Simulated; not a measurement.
O interstitial in bcc W. All values below come from PBE, PAW (plane waves to 420 eV).

Input file:

Input:
```yaml
crystal:
  lattice:
    - [9.55291647, 0.0, 0.0]
    - [0.0, 9.55291647, 0.0]
    - [0.0, 0.0, 9.55291647]
  atoms:
    - { symbol: W, position: [0.0, 0.0, 0.0] }
    - { symbol: W, position: [0.1666666667, 0.1666666667, 0.1666666667] }
    - { symbol: W, position: [0.0, 0.0, 0.3333333333] }
    - { symbol: W, position: [0.1666666667, 0.1666666667, 0.5] }
    - { symbol: W, position: [0.0, 0.0, 0.6666666667] }
    - { symbol: W, position: [0.1666666667, 0.1666666667, 0.8333333333] }
    - { symbol: W, position: [0.0, 0.3333333333, 0.0] }
    - { symbol: W, position: [0.1666666667, 0.5, 0.1666666667] }
    - { symbol: W, position: [0.0, 0.3333333333, 0.3333333333] }
    - { symbol: W, position: [0.1666666667, 0.5, 0.5] }
    - { symbol: W, position: [0.0, 0.3333333333, 0.6666666667] }
    - { symbol: W, position: [0.1666666667, 0.5, 0.8333333333] }
    - { symbol: W, position: [0.0, 0.6666666667, 0.0] }
    - { symbol: W, position: [0.1666666667, 0.8333333333, 0.1666666667] }
    - { symbol: W, position: [0.0, 0.6666666667, 0.3333333333] }
    - { symbol: W, position: [0.1666666667, 0.8333333333, 0.5] }
    - { symbol: W, position: [0.0, 0.6666666667, 0.6666666667] }
    - { symbol: W, position: [0.1666666667, 0.8333333333, 0.8333333333] }
    - { symbol: W, position: [0.3333333333, 0.0, 0.0] }
    - { symbol: W, position: [0.5, 0.1666666667, 0.1666666667] }
    - { symbol: W, position: [0.3333333333, 0.0, 0.3333333333] }
    - { symbol: W, position: [0.5, 0.1666666667, 0.5] }
    - { symbol: W, position: [0.3333333333, 0.0, 0.6666666667] }
    - { symbol: W, position: [0.5, 0.1666666667, 0.8333333333] }
    - { symbol: W, position: [0.3333333333, 0.3333333333, 0.0] }
    - { symbol: W, position: [0.5, 0.5, 0.1666666667] }
    - { symbol: W, position: [0.3333333333, 0.3333333333, 0.3333333333] }
    - { symbol: W, position: [0.5, 0.5, 0.5] }
    - { symbol: W, position: [0.3333333333, 0.3333333333, 0.6666666667] }
    - { symbol: W, position: [0.5, 0.5, 0.8333333333] }
    - { symbol: W, position: [0.3333333333, 0.6666666667, 0.0] }
    - { symbol: W, position: [0.5, 0.8333333333, 0.1666666667] }
    - { symbol: W, position: [0.3333333333, 0.6666666667, 0.3333333333] }
    - { symbol: W, position: [0.5, 0.8333333333, 0.5] }
    - { symbol: W, position: [0.3333333333, 0.6666666667, 0.6666666667] }
    - { symbol: W, position: [0.5, 0.8333333333, 0.8333333333] }
    - { symbol: W, position: [0.6666666667, 0.0, 0.0] }
    - { symbol: W, position: [0.8333333333, 0.1666666667, 0.1666666667] }
    - { symbol: W, position: [0.6666666667, 0.0, 0.3333333333] }
    - { symbol: W, position: [0.8333333333, 0.1666666667, 0.5] }
    - { symbol: W, position: [0.6666666667, 0.0, 0.6666666667] }
    - { symbol: W, position: [0.8333333333, 0.1666666667, 0.8333333333] }
    - { symbol: W, position: [0.6666666667, 0.3333333333, 0.0] }
    - { symbol: W, position: [0.8333333333, 0.5, 0.1666666667] }
    - { symbol: W, position: [0.6666666667, 0.3333333333, 0.3333333333] }
    - { symbol: W, position: [0.8333333333, 0.5, 0.5] }
    - { symbol: W, position: [0.6666666667, 0.3333333333, 0.6666666667] }
    - { symbol: W, position: [0.8333333333, 0.5, 0.8333333333] }
    - { symbol: W, position: [0.6666666667, 0.6666666667, 0.0] }
    - { symbol: W, position: [0.8333333333, 0.8333333333, 0.1666666667] }
    - { symbol: W, position: [0.6666666667, 0.6666666667, 0.3333333333] }
    - { symbol: W, position: [0.8333333333, 0.8333333333, 0.5] }
    - { symbol: W, position: [0.6666666667, 0.6666666667, 0.6666666667] }
    - { symbol: W, position: [0.8333333333, 0.8333333333, 0.8333333333] }
    - { symbol: O, position: [0.333333, 0.083333, 0.166667] }
  host:
    repeats: [3, 3, 3]
    atoms:
      - { symbol: W, position: [0.0, 0.0, 0.0] }
      - { symbol: W, position: [0.5, 0.5, 0.5] }
basis:
  ecutwfc: 420
  ecutrho_ratio: 4
  xc_grid: 2
kpoints:
  mp_grid: { grid: [4, 4, 4], shift: [0.5, 0.5, 0.5] }
hamiltonian:
  xc: pbe
  dispersion: none
  pseudopotentials: { paw: { folder: ./paw }, kind: paw }
scf:
  n_extra_bands: 86
  occupations: { method: fermi_dirac, width: 0.05 }
relax:
  f_tol: 0.02
  max_steps: 90
checkpoint:
  write: qp0m0.run
  write_every: 1000
output:
  forces: true
```

Output (later SCF tables left out, long numbers rounded):

```
WARN the atoms were moved onto the symmetric positions of the space group found under crystal.symmetry.tolerance 1.0e-5 (fractional …
Relaxation: its limit of steps is 90 (relax.max_steps)
WARN dft: RAYON_NUM_THREADS=8 ignored (pool sized by the plan → 8); use --threads N
Pseudopotentials: kind: paw
Pseudopotential: W, paw, valence charge 14
Pseudopotential: O, paw, valence charge 6
Functional definition: PBE
Crystal: 55 atoms, lattice volume = 871.782 Å³
Basis set: ecut = 420 eV, 17071 PW (Γ), exchange–correlation on 128×128×128 points (8 copies of the dense FFT grid, shifted against one another)
Bands: 467, of which v1, the nominal top of the filled ones, is band 381 counted from 1 (380 counted from 0)
Symmetry: 8 space group operations
Space group: P-4m2 (ITA 115), of the structure as read, at distance tolerance 9.6e-5 Å
k-points: 6 of 64 (time reversal used)
Initial density: superposition of atomic densities (chi_scale 0.1, normalization cell, long waves kept (reshape's long-wave potential 0.35 eV rms))
Initial wavefunctions: pseudopotential atomic-orbital guess
Eigensolver: davidson
Functional: x = pbe(κ = 0.804, μ = 0.219515), c = pbe(β = 0.066725)
SCF iter   1: F=—  HF=-561419.446174 eV  |F-HF|=—  |Δ(HF+E_count)|=         —  Δρ=7.01e-2  dr2=1.47e2  ethr=3.10e-3  ⟨swp⟩=4.8  Hψ=9935  notcnv=0  defer=25
all-band conjugate gradients solve this SCF's bands
preconditioner: auto → Kerker (q_TF=auto, 2.668 Å⁻¹)
SCF iter   2: F=—  HF=-561407.678143 eV  |F-HF|=—  |Δ(HF+E_count)|=    1.18e1  Δρ=4.20e-2  dr2=5.49e1  ethr=3.10e-3  ⟨swp⟩=3.0  Hψ=4520  notcnv=0  defer=293
SCF iter   3: F=—  HF=-561401.056286 eV  |F-HF|=—  |Δ(HF+E_count)|=    6.62e0  Δρ=6.19e-3  dr2=9.25e-1  ethr=3.10e-3  ⟨swp⟩=2.3  Hψ=5009  notcnv=0  defer=294
SCF iter   4: F=—  HF=-561400.932293 eV  |F-HF|=—  |Δ(HF+E_count)|=   1.24e-1  Δρ=3.63e-3  dr2=1.08e-1  ethr=1.21e-4  ⟨swp⟩=2.3  Hψ=5136  notcnv=0  defer=291
SCF iter   5: F=—  HF=-561400.914068 eV  |F-HF|=—  |Δ(HF+E_count)|=   1.82e-2  Δρ=6.27e-4  dr2=1.06e-2  ethr=1.41e-5  ⟨swp⟩=2.0  Hψ=4521  notcnv=0  defer=291
SCF iter   6: F=—  HF=-561400.913430 eV  |F-HF|=—  |Δ(HF+E_count)|=   6.37e-4  Δρ=1.99e-4  dr2=1.06e-3  ethr=1.39e-6  ⟨swp⟩=2.0  Hψ=2792  notcnv=0  defer=291
SCF iter   7: F=—  HF=-561400.915311 eV  |F-HF|=—  |Δ(HF+E_count)|=   1.88e-3  Δρ=4.11e-5  dr2=3.86e-5  ethr=1.39e-7  ⟨swp⟩=2.0  Hψ=3791  notcnv=0  defer=291
SCF iter   8: F=-561400.915307 eV  HF=-561400.915307 eV  |F-HF|=7.47e-7  |Δ(HF+E_count)|=   3.82e-6  Δρ=7.44e-6  dr2=9.97e-7  ethr=1.31e-9  ⟨swp⟩=3.0  Hψ=7106  notcnv=0
SCF 1 converged in 8 iterations: F = -561400.915307 eV  dr2 = 9.97e-7
relax step   1: F+E_penalty+E_count = -561400.91530659 eV  Δ(F+E_penalty+E_count) = +0.000e0 eV  max|allowed force component| = 7.962e0 eV/Å  Δτ_max = 0.0000 Å  (8 SCF iters, dr2 threshold 1.00e-5 eV, accepted)
relax step   2: F+E_penalty+E_count = -561402.85254136 eV  Δ(F+E_penalty+E_count) = -1.937e0 eV  max|allowed force component| = 1.707e0 eV/Å  Δτ_max = 0.1980 Å  (6 SCF iters, dr2 threshold 1.00e-4 eV, accepted)
relax step   3: F+E_penalty+E_count = -561403.84300433 eV  Δ(F+E_penalty+E_count) = -9.905e-1 eV  max|allowed force component| = 4.322e-1 eV/Å  Δτ_max = 0.1365 Å  (6 SCF iters, dr2 threshold 1.00e-4 eV, accepted)
relax step   4: F+E_penalty+E_count = -561403.90935690 eV  Δ(F+E_penalty+E_count) = -6.635e-2 eV  max|allowed force component| = 7.338e-2 eV/Å  Δτ_max = 0.0177 Å  (6 SCF iters, dr2 threshold 1.17e-5 eV, accepted)
relax step   5: F+E_penalty+E_count = -561403.91086992 eV  Δ(F+E_penalty+E_count) = -1.513e-3 eV  max|allowed force component| = 1.772e-2 eV/Å  Δτ_max = 0.0067 Å  (6 SCF iters, accepted)
the relaxation is at rest under the 8 symmetry operations that the run kept from its start: a minimum is not shown …
SCF converged after 6 iterations
Free energy (F): -561403.910870 eV
Harris-Foulkes:  -561403.910870 eV  (|F-HF|=3.38e-9)
Internal energy: -561403.642813 eV  (E = F + TS)
E sigma→0 (E₀):  -561403.776841 eV
Entropy (-TS):   -0.268057 eV (-4.874 meV/atom)
Fermi energy:    22.088315 eV
--- Per-component energies (eV) ---
  E_band       = -4749.563672
  E_kinetic    = 22924.891547
  E_local      = -30044.493329  (includes V_loc(G=0)·N_el)
  E_nonlocal   = -1321.348303
  E_hartree    = 12542.264782
  E_xc         = -14521.752902
  E_vxc        = -12576.519088  (∫ρ·V_xc dr)
  E_paw        = -463365.937338  (= ΣΔE_a)
  E_vpaw       = -8816.632585  (= ΣTr[D̂ρ^β])
  E_aug_tail   = 0.008812  (compensation charges beyond the density's cutoff)
  E_ewald      = -87617.276081
  E_smearing   = -0.268057  (= −TS)
  E_closure    = 0.000000  (closes the sum)
  Σ components = -561403.910870   (vs F -561403.910870, Δ=0.00e0)
  [band-id]    e_kinetic+e_local+e_nonlocal+2·e_hartree+e_vxc+e_vpaw+e_augmentation_tail = -4749.563383   (vs E_band -4749.563672, Δ=2.90e-4)
--- Forces (eV/Å), atoms counted from 1 ---
  atom   1  W      0.00556571     0.00464537     0.00146416
  atom   2  W      0.01729440    -0.00068911     0.00000000
  atom   3  W      0.00556571     0.00464537    -0.00146416
  atom   4  W      0.00146416    -0.00464537    -0.00556571
  atom   5  W     -0.00747299    -0.00615570     0.00000000
  atom   6  W      0.00146416    -0.00464537     0.00556571
  atom   7  W     -0.01176098    -0.00273004     0.00962098
  atom   8  W      0.00624678    -0.00412100    -0.00000000
  atom   9  W     -0.01176098    -0.00273004    -0.00962098
  atom  10  W     -0.00407052     0.00230585    -0.00446535
  atom  11  W      0.01518122     0.00105492     0.00000000
  atom  12  W     -0.00407052     0.00230585     0.00446535
  atom  13  W      0.00446535    -0.00230585    -0.00407052
  atom  14  W     -0.01771719     0.01067195     0.00000000
  atom  15  W      0.00446535    -0.00230585     0.00407052
  atom  16  W      0.00962098     0.00273004     0.01176098
  atom  17  W     -0.01038517     0.00760706    -0.00000000
  atom  18  W      0.00962098     0.00273004    -0.01176098
  atom  19  W      0.00000000     0.00068911     0.01729440
  atom  20  W     -0.01729440    -0.00068911     0.00000000
  atom  21  W      0.00000000     0.00068911    -0.01729440
  atom  22  W     -0.00146416    -0.00464537    -0.00556571
  atom  23  W     -0.00000000     0.01100843     0.00000000
  atom  24  W     -0.00146416    -0.00464537     0.00556571
  atom  25  W     -0.00000000    -0.01067195    -0.01771719
  atom  26  W     -0.00624678    -0.00412100     0.00000000
  atom  27  W     -0.00000000    -0.01067195     0.01771719
  atom  28  W      0.00407052     0.00230585    -0.00446535
  atom  29  W      0.00000000    -0.00520036     0.00000000
  atom  30  W      0.00407052     0.00230585     0.00446535
  atom  31  W     -0.00000000     0.00412100     0.00624678
  atom  32  W      0.01771719     0.01067195     0.00000000
  atom  33  W     -0.00000000     0.00412100    -0.00624678
  atom  34  W     -0.00962098     0.00273004     0.01176098
  atom  35  W      0.00000000    -0.01375739     0.00000000
  atom  36  W     -0.00962098     0.00273004    -0.01176098
  atom  37  W     -0.00556571     0.00464537     0.00146416
  atom  38  W      0.00000000    -0.01100843     0.00000000
  atom  39  W     -0.00556571     0.00464537    -0.00146416
  atom  40  W     -0.00000000     0.00615570     0.00747299
  atom  41  W      0.00747299    -0.00615570     0.00000000
  atom  42  W     -0.00000000     0.00615570    -0.00747299
  atom  43  W      0.01176098    -0.00273004     0.00962098
  atom  44  W      0.00000000     0.01375739     0.00000000
  atom  45  W      0.01176098    -0.00273004    -0.00962098
  atom  46  W     -0.00000000    -0.00760706     0.01038517
  atom  47  W     -0.01518122     0.00105492     0.00000000
  atom  48  W     -0.00000000    -0.00760706    -0.01038517
  atom  49  W     -0.00446535    -0.00230585    -0.00407052
  atom  50  W     -0.00000000     0.00520036     0.00000000
  atom  51  W     -0.00446535    -0.00230585     0.00407052
  atom  52  W     -0.00000000    -0.00105492    -0.01518122
  atom  53  W      0.01038517     0.00760706    -0.00000000
  atom  54  W     -0.00000000    -0.00105492     0.01518122
  atom  55  O     -0.00000000     0.00000000     0.00000000
  max |Σ_I F_I| component: 5.20e-18 eV/Å
--- Band table ---
  band table: none
--- Relaxed structure (5 steps of the walk, 5 accepted, 0 SCFs on fresh bases) ---
  F+E_penalty+E_count = -561403.91086992 eV   max|allowed force component| = 1.772e-2 eV/Å
  atoms:
    - { symbol: W, position: [-0.000403, -0.000709, -0.000855] }
    - { symbol: W, position: [0.148552, 0.173220, 0.166667] }
    - { symbol: W, position: [-0.000403, -0.000709, 0.334188] }
    - { symbol: W, position: [0.165812, 0.167376, 0.500403] }
    - { symbol: W, position: [-0.000336, 0.000153, 0.666667] }
    - { symbol: W, position: [0.165812, 0.167376, 0.832931] }
    - { symbol: W, position: [-0.002699, 0.335967, -0.001664] }
    - { symbol: W, position: [0.166501, 0.500425, 0.166667] }
    - { symbol: W, position: [-0.002699, 0.335967, 0.334997] }
    - { symbol: W, position: [0.166589, 0.499832, 0.500478] }
    - { symbol: W, position: [-0.000271, 0.333408, 0.666667] }
    - { symbol: W, position: [0.166589, 0.499832, 0.832856] }
    - { symbol: W, position: [-0.000478, 0.666834, -7.78105e-05] }
    - { symbol: W, position: [0.164335, 0.828332, 0.166667] }
    - { symbol: W, position: [-0.000478, 0.666834, 0.333411] }
    - { symbol: W, position: [0.165003, 0.830700, 0.502699] }
    - { symbol: W, position: [-0.000847, 0.665682, 0.666667] }
    - { symbol: W, position: [0.165003, 0.830700, 0.830634] }
    - { symbol: W, position: [0.333333, -0.006553, -0.018115] }
    - { symbol: W, position: [0.518115, 0.173220, 0.166667] }
    - { symbol: W, position: [0.333333, -0.006553, 0.351448] }
    - { symbol: W, position: [0.500855, 0.167376, 0.500403] }
    - { symbol: W, position: [0.333333, -0.000294, 0.666667] }
    - { symbol: W, position: [0.500855, 0.167376, 0.832931] }
    - { symbol: W, position: [0.333333, 0.338334, -0.002331] }
    - { symbol: W, position: [0.500166, 0.500425, 0.166667] }
    - { symbol: W, position: [0.333333, 0.338334, 0.335665] }
    - { symbol: W, position: [0.500078, 0.499832, 0.500478] }
    - { symbol: W, position: [0.333333, 0.333325, 0.666667] }
    - { symbol: W, position: [0.500078, 0.499832, 0.832856] }
    - { symbol: W, position: [0.333333, 0.666242, -0.000166] }
    - { symbol: W, position: [0.502331, 0.828332, 0.166667] }
    - { symbol: W, position: [0.333333, 0.666242, 0.333499] }
    - { symbol: W, position: [0.501664, 0.830700, 0.502699] }
    - { symbol: W, position: [0.333333, 0.665333, 0.666667] }
    - { symbol: W, position: [0.501664, 0.830700, 0.830634] }
    - { symbol: W, position: [0.667069, -0.000709, -0.000855] }
    - { symbol: W, position: [0.833333, 0.166960, 0.166667] }
    - { symbol: W, position: [0.667069, -0.000709, 0.334188] }
    - { symbol: W, position: [0.833333, 0.166513, 0.500336] }
    - { symbol: W, position: [0.667003, 0.000153, 0.666667] }
    - { symbol: W, position: [0.833333, 0.166513, 0.832997] }
    - { symbol: W, position: [0.669366, 0.335967, -0.001664] }
    - { symbol: W, position: [0.833333, 0.501334, 0.166667] }
    - { symbol: W, position: [0.669366, 0.335967, 0.334997] }
    - { symbol: W, position: [0.833333, 0.500984, 0.500847] }
    - { symbol: W, position: [0.666938, 0.333408, 0.666667] }
    - { symbol: W, position: [0.833333, 0.500984, 0.832487] }
    - { symbol: W, position: [0.667144, 0.666834, -7.78105e-05] }
    - { symbol: W, position: [0.833333, 0.833341, 0.166667] }
    - { symbol: W, position: [0.667144, 0.666834, 0.333411] }
    - { symbol: W, position: [0.833333, 0.833258, 0.500271] }
    - { symbol: W, position: [0.667513, 0.665682, 0.666667] }
    - { symbol: W, position: [0.833333, 0.833258, 0.833062] }
    - { symbol: O, position: [0.333333, 0.083333, 0.166667] }
```
